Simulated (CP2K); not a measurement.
# Several settings converged on Cd (P-3m1, 2 atoms in the cell)

```
Cd
1.0
    2.97106     0.00000     0.00000
   -1.48553     2.57301     0.00000
    0.00000     0.00000     5.60314
Cd
2
Cartesian
  0.00000   1.71534   1.45079
  1.48553   0.85767   4.20235
```

Base method: PBE, GPW, DZVP-MOLOPT-SR-GTH basis, GTH-PBE potentials (GTH_POTENTIALS) in CP2K 2026.2.

Base settings: CUTOFF = 500 Ry; REL_CUTOFF = 40 Ry; SMEAR/METHOD = GAUSSIAN; SIGMA = 0.1 eV; KPOINTS/SCHEME = MONKHORST-PACK 5 5 2; GAMMA_CENTERED = T; XC_FUNCTIONAL = PBE; Cd/BASIS_SET = DZVP-MOLOPT-SR-GTH; Cd/POTENTIAL = GTH-PBE-q12; METHOD = GPW.

**The setting basis**

Level: DFT PBE, GPW, TZV2P-MOLOPT-SR-GTH basis, GTH-PBE potentials (GTH_POTENTIALS).

Moved along: Cd/BASIS_SET, and with it the potential: the MOLOPT-PBE-GTH-q12 sets run on GTH-PBE potentials from POTENTIAL_UZH, the MOLOPT-SR-GTH sets on those from GTH_POTENTIALS. Steps between the two families thus show both changes at once.

The second cell is the first with its lattice scaled by 0.98.

The mesh stays at the base's, so the ladder's end is converged at best in this setting alone.

The sets are ordered by size and need not be nested.

Only quantities that move along the ladder and can be compared are tabulated.

```csv
basis (functions),energy of the compressed cell less the first (meV/atom),pressure (GPa),largest difference of a force vector from the last step's (eV/Å)
SZV-MOLOPT-SR-GTH (18),96.54,9.34,0.058
DZVP-MOLOPT-PBE-GTH-q12 (50),50.51,4.07,0.011
DZVP-MOLOPT-SR-GTH (50),59.12,4.99,0.010
TZVP-MOLOPT-PBE-GTH-q12 (68),52.73,4.27,0.003
TZVP-MOLOPT-SR-GTH (68),51.29,4.12,0.000
TZV2P-MOLOPT-PBE-GTH-q12 (82),53.02,4.32,0.003
TZV2P-MOLOPT-SR-GTH (82),51.40,4.13,0.000
```

Coarsest basis (functions) that holds the energy of the compressed cell less the first within 2 meV/atom: not settled: the last two steps still differ by 1.6 meV/atom, over half the tolerance, and differ in potential as well as in basis, so the ladder does not show it.

Coarsest basis (functions) that holds the pressure within 0.5 GPa of the last step, with all finer ones: TZVP-MOLOPT-PBE-GTH-q12 (68); the step before is off by 0.86 GPa.

Coarsest basis (functions) that holds the forces within 0.02 eV/Å of the last step, with all finer ones: DZVP-MOLOPT-PBE-GTH-q12 (50); the step before is off by 0.058 eV/Å.

**The setting rel cutoff**

The mesh stays at the base's, so the ladder's end is converged at best in this setting alone.

Only quantities that move along the ladder and can be compared are tabulated.

```tsv
REL_CUTOFF	free energy less the last step's (meV/atom)	largest difference of a force vector from the last step's (eV/Å)
30 Ry	0.79	0.028
40 Ry	0.22	0.003
50 Ry	0.01	0.000
60 Ry	0.00	0.000
80 Ry	0.00	0.000
100 Ry	0.00	0.000
```

Coarsest REL_CUTOFF that holds the free energy within 0.5 meV/atom of the last step, with all finer ones: 40 Ry; the step before is off by 0.79 meV/atom.

Coarsest REL_CUTOFF that holds the forces within 0.02 eV/Å of the last step, with all finer ones: 40 Ry; the step before is off by 0.028 eV/Å.

On the base run: the starting cell has typed, rounded lattice constants, without a prior relaxation at this level. Its lattice was rescaled by up to half a per cent. One atom was moved a little off its site on purpose. Values carry the incompleteness of an atom-centred basis. In the base run, with a pressure of about 5 GPa the cell is away from its equilibrium volume at this level. Without a gap this mesh is coarse (it stands for a supercell whose shortest vector is 11 Å).

Left out of this page: 2 runs of the series unsound by tests on forces, stress, charge or solver warnings.
